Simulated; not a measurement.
Surface energy of the (332) surface of bcc Fe, ferromagnetic in its 1x1 cell, outermost plane spacing 0.60 Å in the ideal cut, worked from total energies, which count from the potentials' own zero.

Method: PBE (plane waves to 420 eV, PAW).

Slab: 18 atoms, 10.3 Å thick at the start (thin: gaps and levels are the slab's own); k 9x8x1, smearing 0.1 eV, dipole-corrected; all atoms relaxed; symmetry of the start imposed; spin-polarised, no spin-orbit, no U.

```json
[
 {"quantity": "slab, Fe18", "value": "-80642.3452 eV"},
 {"quantity": "bulk cell, Fe, on the slab's in-plane mesh", "value": "-4480.4852 eV"},
 {"quantity": "area of one face", "value": "18.792 Å²"}
]
```

Q: What surface energy follows, as the mean over the slab's two faces?

A: the slab holds N = 18 bulk cells, so E(slab) − N·E(bulk) = 6.388 eV. Divided by 2A = 37.58 Å² this is 170.0 meV/Å², and with 1 eV/Å² = 16.02 J/m², γ = 2.72 J/m².
